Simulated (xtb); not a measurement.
xtb 6.7.1, GFN2-xTB: Al(H)2(F)(HOMe) (CO.[F][AlH2]), 10 atoms. The geometry is a generated start, not checked to be a minimum at this level.

| Property | Result |
|---|---|
| method | GFN2-xTB |
| --acc | 1 (default) |
| --etemp (K) | 300 (default) |
| detailed input (--input) | none: ANC optimiser, Lindh (1995) Hessian, microcycle=20, maxdispl=1.0, hlow=0.01 (default) |
| basis functions | 28 |
| valence electrons | 26 |

```xyz
10

Al     1.2560     0.3245     1.0098
H      1.5548    -1.1647     1.2537
H      2.2152     1.2057     0.1605
F      0.3983     1.1219     2.1884
C     -1.1553    -0.5328    -0.7623
O     -0.0312     0.2472    -0.3826
H     -2.0864     0.0013    -0.5624
H     -1.1214    -1.4343    -0.1553
H     -1.1015    -0.8029    -1.8196
H      0.0716     1.0340    -0.9303
```

The structure is relaxed from this start with --opt LEVEL for the levels crude, sloppy, loose, lax, normal, tight, vtight, extreme, once each. Up to the end of the extreme run atoms move by at most 1.2 Å along an axis.

### Question
What is the loosest level that ends within 1 meV of the extreme run, and how many cycles does it take?

### Answer
vtight: 87 cycles against 92, ending 0.0037 meV above.

| level | cycles | energy above the extreme run (meV) | gradient norm (eV/Å) |
|---|---|---|---|
| crude | 1 | 51 | 0.11 |
| sloppy | 1 | 51 | 0.11 |
| loose | 1 | 51 | 0.11 |
| lax | 1 | 51 | 0.11 |
| normal | 6 | 49 | 0.033 |
| tight | 9 | 49 | 0.012 |
| vtight | 87 | under 0.01 | 0.0047 |
| extreme | 92 | — | 0.0020 |
